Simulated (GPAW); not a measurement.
**Equation of state of hcp Be (space group 194): energy against volume (GPAW, PBE)**

```xyz
2
Lattice="2.2493 0.0000 0.0000 -1.1246 1.9479 0.0000 0.0000 0.0000 3.5163" Properties=species:S:1:pos:R:3 pbc="T T T"
Be     1.1246     0.6493     2.6373
Be     0.0000     1.2986     0.8791
```

Method: PBE, GPAW PAW datasets PBE (gpaw-data 1.0.1) (plane waves; GPAW 25.7.0). Settings: mode = pw; ecut = 780 eV; xc = PBE; kpts = 29 29 16; mesh shift (steps) = 0 0 0; occupations.name = fermi-dirac; occupations.width = 0.05 eV; nbands = -6; convergence.density = 1e-05 e/electron; symmetry.symmorphic = false; symmetry.tolerance = 0.0005; maxiter = 120. The cell above is the first row's. The rows scale it uniformly. In all rows fractional positions and the k mesh are held. E is the free energy at the stated smearing, counted from the lowest row.

```csv
V (Å^3/atom),E (meV/atom)
7.703,4.91
7.871,1.00
8.038,0.00
8.206,1.67
8.373,5.77
8.541,12.09
8.708,20.45
8.876,30.66
9.043,?
```

Fit E against V with the third-order Birch-Murnaghan form, a cubic in V^(-2/3), and predict the withheld value at V = 9.043.

With u = V^(-2/3) - 0.244, the rows have u = 0.012385, 0.008724, 0.005211, 0.001798, -0.001481, -0.004672, -0.007741, -0.010732. Least squares gives E = 3.614 - 1282.53·u + 113822·u² - 145160·u³. Residuals (row less fit): -0.003, 0.008, -0.001, -0.005, 0.006, -0.015, 0.020, -0.007; standard error 0.014 (degrees of freedom: 4). Its minimum lies at u = 0.005696, so V0 = (0.249696)^(-3/2) = 8.015. There d²E/du² = 222700 and d³E/du³ = -871000, so B0 = (4/9) × 8.015^(-7/3) × 222700 × 0.160218 = 123 GPa (the last factor turns the table's units into GPa), and B0' = 4 + (2/3) × 0.249696 × (-871000)/222700 = 3.3. The program's pressures in the fitted runs (not shown) pass through zero at V = 8.01, 0.01 % from this V0. At the withheld row, u = -0.013613, so E = 3.614 - 1282.53 × (-0.013613) + 113822 × (-0.013613)² - 145160 × (-0.013613)³ = 42.532 meV/atom. The calculation gives 42.58 meV/atom, 0.048 meV/atom above the prediction (0.1 % of the range of E in the table). The row lies outside the fitted rows, so this is an extrapolation. From the scatter of the fitted rows alone, a prediction at this place has a standard error of 0.035 meV/atom, so the miss is 1.4 times that.

Carrying the step between the two nearest rows on in a straight line would have given 40.81, off by 1.77; series whose last step already gives the withheld value aren't shown. The scan was laid around a cell of about the measured size, scaled by a guess for this functional; axis ratios and inner coordinates come from that cell. The runs keep the symmetry of the cell, so they don't test it for distortions. The shape of the cell and the inner coordinates aren't relaxed, so V0 and B0 belong to this uniform scaling; a relaxed crystal lies no higher in energy and is usually softer. Cutoffs and mesh are single choices, not tested for convergence of this quantity. Series with a scatter that would blur these digits, or in which a gap closes, are not shown. Nor are scans whose minimum lies at an end fitted in this form.
